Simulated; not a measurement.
Consider CdSiP2 in the chalcopyrite structure (space group I-42d, No. 122; a = 5.7239 Å, c = 10.5825 Å).

(Cell as relaxed with PBE.)

Levels (PAW): PBE (420 eV, no spin-orbit coupling); PBEsol (420 eV, spin-orbit coupling left out).

Each level relaxes its own structure.

```
base                      PBE    PBEsol
-------------------  --------  --------
volume per atom      21.67 Å³  20.91 Å³
lattice parameter a   5.724 Å   5.644 Å
band gap              1.42 eV   1.24 eV
```

Modification: full substitution Si → Mg; the structure is relaxed again.

```tsv
quantity	PBE	PBEsol
lattice parameter a	6.269 Å	[?]
c/a ratio	1.621	[?]
band gap	zero	[?]
```

Task: Given the PBE results, estimate those of PBEsol.

Result: 
- lattice parameter a, PBEsol: 6.285 Å
- c/a ratio, PBEsol: 1.522
- band gap, PBEsol: zero

PBE's lattice parameter a lies 0.016 Å below PBEsol's (0.3 %); PBE's c/a ratio lies 0.099 above PBEsol's; the two agree on the band gap. The two levels end in clearly different cell shapes: PBEsol's cell is shorter along c. Neither level is exact; PBEsol is the comparison here, not a measurement.

Stability against distortions was not tested. As relaxed here, MgCdP2 is a hypothetical phase, not in the database extracts checked. All final runs are without spin polarisation. MgCdP2 keeps the space group I-42d and the fourfold coordination of its metal atoms, but its c/a ratio is markedly lower than the parent's.
